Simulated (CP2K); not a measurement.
# Short convergence ladders for Tl (P-3m1, 2 atoms in the cell)

```
CELL_PARAMETERS angstrom
      3.44962     0.00000     0.00000
     -1.72481     2.98746     0.00000
      0.00000     0.00000     5.50344
ATOMIC_POSITIONS crystal
  Tl 0.33333 0.66667 0.25909
  Tl 0.66667 0.33333 0.75000
```

Base method: PBE, GPW, DZVP-MOLOPT-SR-GTH basis, GTH-PBE potentials (GTH_POTENTIALS) run with CP2K.

Base settings: CUTOFF = 500 Ry; REL_CUTOFF = 50 Ry; SMEAR/METHOD = GAUSSIAN; SIGMA = 0.1 eV; KPOINTS/SCHEME = MONKHORST-PACK 4 4 2; GAMMA_CENTERED = T; XC_FUNCTIONAL = PBE; Tl/BASIS_SET = DZVP-MOLOPT-SR-GTH; Tl/POTENTIAL = GTH-PBE-q13; METHOD = GPW.

**The cutoff of the density grid**

The mesh stays at the base's, so the ladder's end is converged at best in this setting alone.

Only quantities that move along the ladder and can be compared are tabulated.

| CUTOFF | free energy less the last step's (meV/atom) | largest difference of a force vector from the last step's (eV/Å) |
|---|---|---|
| 180 Ry | -1.04 | 0.010 |
| 220 Ry | -0.04 | 0.001 |
| 280 Ry | 0.03 | 0.001 |
| 350 Ry | 0.00 | 0.001 |
| 450 Ry | -0.01 | 0.000 |
| 500 Ry | -0.01 | 0.000 |
| 1200 Ry | 0.00 | 0.000 |

Coarsest CUTOFF that holds the forces within 0.005 eV/Å of the last step, with all finer ones: 220 Ry; the step before is off by 0.010 eV/Å.

Coarsest CUTOFF that holds the free energy within 0.5 meV/atom of the last step, with all finer ones: 220 Ry; the step before is off by 1.0 meV/atom.

**The setting basis**

Level: DFT PBE, GPW, GTH-PBE potentials, from GTH_POTENTIALS for the SR-GTH sets and from POTENTIAL_UZH for the PBE-GTH-q13 sets.

Moved along: Tl/BASIS_SET, and with it the potential file, so differences between the two families of sets aren't due to the basis alone.

The mesh stays at the base's, so the ladder's end is converged at best in this setting alone.

The sets are ordered by size and need not be nested.

Only quantities that move along the ladder and can be compared are tabulated.

```csv
basis (functions),pressure (GPa),largest difference of a force vector from the last step's (eV/Å)
SZV-MOLOPT-SR-GTH (18),12.12,0.100
DZVP-MOLOPT-PBE-GTH-q13 (50),5.78,0.001
DZVP-MOLOPT-SR-GTH (50),6.27,0.001
TZVP-MOLOPT-PBE-GTH-q13 (68),5.68,0.001
TZVP-MOLOPT-SR-GTH (68),5.77,0.000
TZV2P-MOLOPT-PBE-GTH-q13 (82),5.70,0.001
TZV2P-MOLOPT-SR-GTH (82),5.74,0.000
```

Coarsest basis (functions) that holds the pressure within 0.2 GPa of the last step, with all larger ones: DZVP-MOLOPT-PBE-GTH-q13 (50); DZVP-MOLOPT-SR-GTH, of the same size, is off by 0.53 GPa.

Coarsest basis (functions) that holds the forces within 0.02 eV/Å of the last step, with all finer ones: DZVP-MOLOPT-PBE-GTH-q13 (50); the step before is off by 0.100 eV/Å.

**The setting rel cutoff**

The mesh stays at the base's, so the ladder's end is converged at best in this setting alone.

Only quantities that move along the ladder and can be compared are tabulated.

| REL_CUTOFF | free energy less the last step's (meV/atom) | pressure (GPa) | largest difference of a force vector from the last step's (eV/Å) |
|---|---|---|---|
| 20 Ry | -21.73 | 7.10 | 0.052 |
| 30 Ry | 0.09 | 6.28 | 0.002 |
| 50 Ry | 0.00 | 6.27 | 0.000 |
| 80 Ry | 0.00 | 6.27 | 0.000 |
| 100 Ry | 0.00 | 6.27 | 0.000 |

Coarsest REL_CUTOFF that holds the free energy within 1 meV/atom of the last step, with all finer ones: 30 Ry; the step before is off by 22 meV/atom.

Coarsest REL_CUTOFF that holds the forces within 0.005 eV/Å of the last step, with all finer ones: 30 Ry; the step before is off by 0.052 eV/Å.

Coarsest REL_CUTOFF that holds the pressure within 0.05 GPa of the last step, with all finer ones: 30 Ry; the step before is off by 0.83 GPa.

On the base run: the starting cell has typed, rounded lattice constants, without a prior relaxation at this level. Its lattice was rescaled by up to half a per cent. One atom was moved a little off its site on purpose. Values carry the incompleteness of an atom-centred basis. In the base run, with a pressure of about 6 GPa the cell is away from its equilibrium volume at this level. Without a gap this mesh is coarse (it stands for a supercell whose shortest vector is 11 Å).

Left out of this page: 1 run of the series unsound by tests on forces, stress, charge or solver warnings.
